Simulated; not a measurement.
The parent structure is BaO in the rock salt structure (space group Fm-3m, No. 225; a = 5.5734 Å). Axes: x, y, z lie along the cube axes.

(Cell as relaxed with PBE.)

Levels (PAW): PBE (420 eV, no spin-orbit coupling); PBEsol (420 eV, spin-orbit coupling left out).

Each level relaxes its own structure.

```csv
base,PBE,PBEsol
volume per atom,21.64 Å³,20.68 Å³
lattice parameter a,5.573 Å,5.490 Å
band gap,2.10 eV,1.84 eV
```

Perturbation: a free-standing slab of 3 layers (6 atoms, 2 a layer) is cut normal to the z axis, with 15 Å of vacuum and the in-plane cell held at bulk.

| quantity | PBE | PBEsol |
|---|---|---|
| band gap | 2.02 eV | [?] |
| shortest interatomic distance | 2.645 Å | [?] |
| excess energy per area of both faces (slab less bulk energy over the cell's area: twice a surface energy) | 0.69 J/m² | [?] |
| shift of the gap caused by the change | -0.08 eV | [?] |

Problem. Given the PBE results, estimate those of PBEsol.

Solution. 
- band gap, PBEsol: 2.11 eV
- shortest interatomic distance, PBEsol: 2.608 Å
- excess energy per area of both faces (slab less bulk energy over the cell's area: twice a surface energy), PBEsol: 0.80 J/m²
- shift of the gap caused by the change, PBEsol: +0.27 eV

PBE's band gap lies 0.09 eV below PBEsol's; PBE's shortest interatomic distance lies 0.037 Å above PBEsol's (1.4 %); PBE's excess energy per area of both faces lies 0.11 J/m² below PBEsol's; PBE's shift of the gap caused by the change lies 0.35 eV below PBEsol's. Neither level is exact; PBEsol is the comparison here, not a measurement.

The excess energy carries the mismatch between the slab's and the bulk's meshes. No phonon test of stability was made.
